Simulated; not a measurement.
Take BAs in the zinc blende structure (space group F-43m, No. 216; a = 4.809 Å) as the base.

The other end (x = 1) is BN in the zinc blende structure (space group F-43m, No. 216): 5.95 Å³/atom, gap 4.46 eV.

Computed with PBE (plane waves to 420 eV, PAW, scalar-relativistic without spin-orbit coupling).

Before the change:

| Item | Result |
|---|---|
| Band gap | 1.21 eV |
| Volume per atom | 13.90 Å³ |

It is then changed as follows: N replaces 50.0 % of the As, ordered in a cell of 8 atoms (starting symmetry Cm) and fully relaxed.

Tabulated Pauling electronegativity and covalent radius: As 2.18, 1.19 Å; N 3.04, 0.71 Å.

Starting cell:

```yaml
crystal:
  lattice:
    - [0.00000, -2.14932, -2.14932]
    - [-2.14932, -2.14932, 4.29863]
    - [-4.29863, 2.14932, -2.14932]
  atoms:
    - { symbol: N, position: [0.31250, 0.62500, 0.43750] }
    - { symbol: As, position: [0.81250, 0.62500, 0.93750] }
    - { symbol: N, position: [0.06250, 0.12500, 0.68750] }
    - { symbol: As, position: [0.56250, 0.12500, 0.18750] }
    - { symbol: B, position: [0.00000, 0.00000, 0.00000] }
    - { symbol: B, position: [0.50000, 0.00000, 0.50000] }
    - { symbol: B, position: [0.75000, 0.50000, 0.25000] }
    - { symbol: B, position: [0.25000, 0.50000, 0.75000] }
```

Task: Estimate the effect on the mixing energy.

Result: The mixing energy comes out as +0.58 eV/atom (to 0.01 eV only: unlike meshes or grids).

Task: Predict the new band gap.

Result: The band gap drops by 1.09 eV to 0.12 eV.

Task: What happens to the volume per atom?

Result: The volume per atom decreases by 4.36 Å³, from 13.90 Å³ to 9.54 Å³.

Each cell is one ordered arrangement of few atoms, which overstates ordering effects compared with a random alloy. Stability against distortions was not tested. A zero or small gap of B2AsN can be the functional's error rather than a property of the material.

The program is a quantum-chemistry and plane-wave code.
